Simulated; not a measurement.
Take YN in the rock salt structure (space group Fm-3m, No. 225; a = 4.8198 Å) as the base. Axes: x, y, z lie along the cube axes.

Structures relaxed with DFT with LDA, PAW potentials and a 420 eV plane-wave cutoff, without spin-orbit coupling.

Base:

Simulated powder pattern, Co Kα, λ = 1.79026 Å (kinematic, ideal powder, no thermal factors, no anomalous dispersion; the 14 strongest lines at most, above 2 %, up to 2θ = 90°):

| 2θ (°) | I/Imax (%) | hkl |
|---|---|---|
| 37.53 | 100 | (111) |
| 43.61 | 91 | (200) |
| 63.38 | 59 | (220) |
| 76.04 | 44 | (311) |
| 80.08 | 20 | (222) |

Modification: tensile biaxial strain of 0.50 % in the plane normal to [001], as in epitaxy on a mismatched substrate; the out-of-plane cell vector and the atoms relax.

### Question
Where do the lines fall after the change?

### Answer

Simulated powder pattern, Co Kα, λ = 1.79026 Å (kinematic, ideal powder, no thermal factors, no anomalous dispersion; the 14 strongest lines at most, above 2 %, up to 2θ = 90°):

| 2θ (°) | I/Imax (%) | hkl |
|---|---|---|
| 37.43 | 100 | (111) |
| 43.38 | 61 | (200) |
| 43.71 | 30 | (002) |
| 63.02 | 20 | (220) |
| 63.28 | 39 | (202) |
| 75.66 | 29 | (311) |
| 76.13 | 14 | (113) |
| 79.84 | 20 | (222) |

The indices refer to the base's conventional cell; one index is shown for lines that coincide. The space group is now I4/mmm (No. 139).

Whether these cells are dynamically stable was not tested. All final runs are without spin polarisation.
